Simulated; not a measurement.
A bare PbS wire along [100], square section, 32 atoms a period, stretched and compressed along its axis from its relaxed period of 6.003 Å, atoms relaxed at each length.

Level of theory: PBE (plane waves to 420 eV, PAW). Mesh 1×1×6. No spin polarisation. It repeats along c; a and b span vacuum. An idealised model, cut from the bulk lattice. It keeps the symmetry and period of its start, so it need not be a minimum against all distortions. Values not marked SOC lack spin–orbit coupling. On relaxing, bonds broke or formed, so the name tells the start alone. Buckling under compression is shut out by symmetry and the short period. Energies are free energies at a Fermi–Dirac width of 0.02 eV, from the unstrained cell.

```
strain (%)  energy (meV a period)  axial force (nN)  PBE gap (eV)
----------  ---------------------  ----------------  ------------
-3.0                         +322             -6.11          1.37
-1.5                          [?]               [?]           [?]
0.0                             0             +0.03          1.48
+1.5                          +68             +2.32          1.51
+3.0                         +252             +4.19          1.53
+6.0                          [?]               [?]           [?]
```

### Question
Some entries are withheld; supply them.

### Answer

- +6.0, energy (meV a period): +879
- +6.0, axial force (nN): +6.78
- +6.0, PBE gap (eV): 1.55
- -1.5, energy (meV a period): +75
- -1.5, axial force (nN): -2.77
- -1.5, PBE gap (eV): 1.43
